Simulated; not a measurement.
**hcp Ru: the defect Ru vacancy + Co on the Ru site (V_Ru+Co_Ru)**

These are PBE, PAW (plane waves to 420 eV) values and carry that method's errors. Details: 48-site cell; 4×4×4 shifted k-points; start: the Ru site; Ru 2.72 Å away; no Hubbard U; energies good to tenths of an eV; the relaxation kept the symmetry of the starting site; relaxed from one start, so a lower configuration may exist; flagged in the runs: a host that isn't quite at rest in this cell.

Neighbours after relaxation, in Å: of the emptied site: Ru 2.62, Ru 2.62, Ru 2.63, Ru 2.63, Ru 2.63, Ru 2.63, Ru 2.70, Ru 2.71 (the shell may go on); of the Co atom: Ru 2.63, Ru 2.63, Ru 2.64, Ru 2.64, Ru 2.65, Ru 2.65, Ru 2.69, Ru 2.69 (the shell may go on).

Formation energies E_f are those of the neutral cell. Chemical conditions: host crystal and elements as references (Δμ(Ru) = 0.00 eV, Δμ(Co) = 0.00 eV; Co taken from its element, since no compound that bounds it was computed at this level; only phases computed here count, gases as isolated molecules at 0 K). Reference phases: Co: hcp Co, ferromagnetic, Ru: hcp Ru.

| charge | moment (μB) | largest move off a lattice site (Å) | E_f, host crystal and elements as references (eV) |
|---|---|---|---|
| 0 | 0.6 | 0.04 | 3.12 |

The host is a metal, so a fractional moment is normal and the defect has no charge-transition levels.

Starting moments that weren't kept: charge 0 began with 2 μB and ended with 0.6.

Flagged in the runs: a host that isn't quite at rest in this cell.

All states together cost roughly 2.8 core-hours.
